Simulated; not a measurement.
## YN under a change: N interstitial (started 1.73 Å from the nearest host atom), symmetric start

Take a 24-atom supercell of YN in the rock salt structure (space group Fm-3m, No. 225; a = 4.906 Å) at its relaxed geometry as the base.

One thing is altered: one N atom is added midway between two neighbouring N atoms, starting 1.73 Å from the nearest host atom, atoms relaxed at fixed cell.

Calculations: PBE, without spin-orbit coupling, earlier PAW set. k-mesh 4×3×4 (Γ-centred); smearing 0.01 eV (Fermi–Dirac).

```yaml
pressure: 4.7 GPa (base 0.0 GPa)
gap_of_the_supercell: zero (base 0.21 eV)
largest_displacement_of_a_host_atom_from_its_site_in_the_perfect_cell: 0.35 Å
final_site_of_the_added_atom: 2 N at 1.93 Å, 6 Y at 2.08–2.87 Å
```

Cost of the whole job for the changed cell (relaxation, final SCF and bands): roughly 8 core-minutes.

The magnetic state is the one reached from the starting moments; another state of the defect may lie lower. YN without defects is non-magnetic. The cell is small, so the values are those of an ordered compound at a high defect concentration; dilute-limit values will differ. The mesh was chosen for an insulator and is coarse for the gapless case. The defect started on the symmetric site and kept its symmetry, so it may sit on a saddle. Seeded moments were not kept for N interstitial (started 1.73 Å from the nearest host atom). The defect cell is spin-polarised and ends with 0.1 μB. The zero or small gap of YN can change with the level of theory.
